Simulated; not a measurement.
How the smallest direct gap on the k points sampled of YOBr (P4/nmm, No. 129; start mp-768906) moves with the method

No measured value is used here.

| level (code) | value (eV) |
|---|---|
| LDA | 4.16 |
| PBEsol | 4.27 |
| PBEsol+SOC | 4.16 |
| r²SCAN | 4.96 |
| r²SCAN+SOC | ? |
| HSE06 | 5.64 |
| HSE06+SOC | ? |
| PBE0 | 6.36 |
| r²SCAN0 | ? |

**Question.** Complete the blanks.

**Answer.** 
- r²SCAN+SOC, value (eV): 4.85
- HSE06+SOC, value (eV): 5.52
- r²SCAN0, value (eV): 6.71

Computed values are for a static lattice. Spin–orbit coupling is included only where a level's name says +SOC; with heavier elements it mostly lowers gaps and can invert bands.  Values are at the PBE-D3(BJ) cell. Cutoffs and k meshes differ between the levels. The program's density-functional and Hartree–Fock values are scalar-relativistic unless marked +SOC, with PAW data made under PBE.

A start named mp-… is a Materials Project structure, which can be a computed phase never made.
